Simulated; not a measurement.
Relaxation of the outer planes of the (0001) surface of WC-type MoN in its 1x1 cell (cut with top plane N, bottom plane N), outermost plane spacing 1.43 Å in the ideal cut (one of several cuts of this face), with 1 N a cell over the bulk's ratio.

Level of theory: PBE (plane waves to 420 eV, PAW).

Model: 9-atom slab, Mo4N5, 11.4 Å thick at the start, 15x15x1 mesh, Fermi-Dirac 0.1 eV, dipole correction, all atoms relaxed; symmetry of the start imposed; no spin, no spin-orbit, no U.

```json
[
 {"plane": "1", "atoms": "N", "bulk spacing to the next (Å)": "1.425", "relaxed spacing (Å)": "[?]", "change (%)": "[?]", "rumpling (Å)": "0.00"},
 {"plane": "2", "atoms": "Mo", "bulk spacing to the next (Å)": "1.425", "relaxed spacing (Å)": "1.525", "change (%)": "7.0", "rumpling (Å)": "0.00"}
]
```

Some entries are withheld; supply them.


- 1, relaxed spacing (Å): 1.114
- 1, change (%): -21.9
